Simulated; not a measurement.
Response to strain in GaN

Start from GaN in the zinc blende structure (space group F-43m, No. 216).

```xyz
2
Lattice="0.0000 2.2743 2.2743 2.2743 0.0000 2.2743 2.2743 2.2743 0.0000" Properties=species:S:1:pos:R:3 pbc="T T T"
Ga     0.0000     0.0000     0.0000
N      1.1371     1.1371     1.1371
```

Cartesian axes are those of the cell as printed.

Strains are applied to the cell and any free atomic positions relax.

All numbers come from PBE, PAW, 420 eV (spin-orbit coupling left out).

Notes on the quantities. pressure: mean of the normal stresses, compression positive; energy relative to the base: free energy F.

```
variant                      pressure  shortest interatomic distance  energy relative to the base  band gap
---------------------------  --------  -----------------------------  ---------------------------  --------
base                         0.00 GPa                       197.0 pm                   0 meV/atom   1.54 eV
tensor shear ε_xy = +2.00 %  0.11 GPa                       195.8 pm                +8.5 meV/atom   1.38 eV
tensor shear ε_xy = +0.57 %  0.01 GPa                       196.6 pm                +0.7 meV/atom   1.50 eV
tensor shear ε_xy = +0.29 %  0.01 GPa                       196.8 pm                +0.2 meV/atom   1.52 eV
tensor shear ε_xy = +1.71 %  0.08 GPa                       196.0 pm                +6.3 meV/atom   1.41 eV
tensor shear ε_xy = +0.86 %  0.02 GPa                       196.5 pm                +1.6 meV/atom   1.48 eV
tensor shear ε_xy = +1.14 %  0.04 GPa                       196.3 pm                +2.8 meV/atom   1.46 eV
tensor shear ε_xy = +1.43 %  0.06 GPa                       196.1 pm                +4.4 meV/atom   1.44 eV
```

Whether these cells are dynamically stable was not tested. This is not the structure that GaN has at room temperature and ambient pressure.
